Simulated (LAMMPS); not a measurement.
Size series of Ge (diamond structure), shape film: energies at 0 K of the shapes as cut and relaxed, without annealing.

Level of theory: classical MD, pair style tersoff, file SiCGe.tersoff (SiCGe.tersoff-Si(D)-Ge), run in LAMMPS.

```
atoms  energy above bulk
-----  -----------------
450        0.415 eV/atom
750        0.249 eV/atom
1050       0.178 eV/atom
```

Caution (all rows): the surfaces are unreconstructed, with 100 atoms per film that have only two neighbours. The potential energy dips on heating as the films rearrange, so the energies above are not those of the most stable surfaces.
